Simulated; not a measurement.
# Mg2Sn: response to strain

The parent structure is Mg2Sn (space group Fm-3m, No. 225; a = 6.747 Å; relaxed with 0.1 eV smearing). Axes: x, y, z lie along the cube axes.

Strains are applied to the cell and any free atomic positions relax; under biaxial strain the out-of-plane vector relaxes too.

The values are results of PBEsol, PAW, 420 eV (no spin-orbit coupling), not measurements.

Candidates:
(a) biaxial strain +2.08 %, plane normal [111], relaxed out of plane
(b) biaxial strain +1.25 %, plane normal [111], relaxed out of plane
(c) biaxial strain −2.08 %, plane normal [111], relaxed out of plane
(d) biaxial strain −0.42 %, plane normal [111], relaxed out of plane

Problem. Order them by out-of-plane strain, highest first.

Solution. (c) biaxial strain −2.08 %, plane normal [111], relaxed out of plane (+1.14 %), (d) biaxial strain −0.42 %, plane normal [111], relaxed out of plane (+0.23 %), (b) biaxial strain +1.25 %, plane normal [111], relaxed out of plane (-0.67 %), (a) biaxial strain +2.08 %, plane normal [111], relaxed out of plane (-1.09 %)

Stability against distortions was not tested.
